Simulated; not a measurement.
Starting structure for a constructed model of the (100) surface of rock-salt TiC, top plane replaced by TaO (bottom of the slab: a bare face, its two planes held).

```yaml
crystal:
  lattice:
    - [3.06391, 0.00000, 0.00000]
    - [0.00000, 3.06391, 0.00000]
    - [0.00000, 0.00000, 27.00000]
  atoms:
    - { symbol: C, position: [0.00000, 0.00000, 0.29940] }
    - { symbol: Ti, position: [0.50000, 0.50000, 0.29940] }
    - { symbol: C, position: [0.50000, 0.50000, 0.37964] }
    - { symbol: Ti, position: [0.00000, 0.00000, 0.37964] }
    - { symbol: C, position: [0.00000, 0.00000, 0.45988] }
    - { symbol: Ti, position: [0.50000, 0.50000, 0.45988] }
    - { symbol: C, position: [0.50000, 0.50000, 0.54012] }
    - { symbol: Ti, position: [0.00000, 0.00000, 0.54012] }
    - { symbol: C, position: [0.00000, 0.00000, 0.62036] }
    - { symbol: Ti, position: [0.50000, 0.50000, 0.62036] }
    - { symbol: O, position: [0.50000, 0.50000, 0.70060] }
    - { symbol: Ta, position: [0.00000, 0.00000, 0.70060] }
```

Computed with PBE (plane waves to 420 eV, PAW).

Model: 12-atom slab, 10.8 Å thick at the start with caps and adatoms (thin: gaps and levels are the slab's own), 12x12x1 mesh, Fermi-Dirac 0.1 eV, dipole correction, 4 atoms held, the rest relaxed; held to the start's symmetry, so lower structures may exist; no spin, no spin-orbit, no U. Held atoms (counted from 1): 1, 2, 3, 4.

Which atoms move most when this structure relaxes, how far, and what energy is gained?

the energy falls by 0.59 eV; 1 O–Ti bonds broke. It is one candidate, not shown to be the stable structure of the face. Moves over a fifth of the largest (Å, atoms counted from 1):

```json
[
 {"atom": "O11", "Δx": "0.00", "Δy": "0.00", "Δz": "0.59"},
 {"atom": "Ti10", "Δx": "0.00", "Δy": "0.00", "Δz": "-0.12"}
]
```

Path of the relaxation:

```csv
step,E − E_final (eV),largest force component (eV/Å)
1,0.588,1.938
2,0.375,0.985
3,0.156,0.678
4,0.047,0.793
5,0.009,0.259
6,0.005,0.183
7,0.000,0.013
8,0.000,0.012
```
